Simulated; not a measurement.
Structures of equal composition on the (111) surface of germanium: C on one of 4 surface atoms, no caps; C on one of 4 atoms under the surface, no caps. The slabs share one bottom face, and each structure is named by its start. These are constructed structures in small cells; real faces may alloy, dewet or reconstruct in larger ones, and not all known structures of the face are among them. Slabs of 32 Ge and C atoms in a 2x2 cell, Fermi-Dirac smearing of 0.025 eV. Bottom of the slabs: built like the top, H on every dangling bond, free. Relaxed from the named starts with such symmetry as they have, on meshes of like density; energies extrapolated to zero smearing; no spin-orbit coupling, no U. Spin-polarised runs, if any, are marked in brackets, and their order is one that fits the cell; the others ran without spin. Where a second, spin-polarised start was run, the lower counts.

Method: PBE (plane waves to 420 eV, PAW).

Problem. Rank these by energy per 1x1 cell (lowest first), as PBE gives it.

Solution. C on one of 4 atoms under the surface, no caps (0.000 eV (like top atoms buckled by 0.6 Å), no gap over 0.04 eV on the mesh), C on one of 4 surface atoms, no caps (0.078 eV, no gap over 0.04 eV on the mesh)
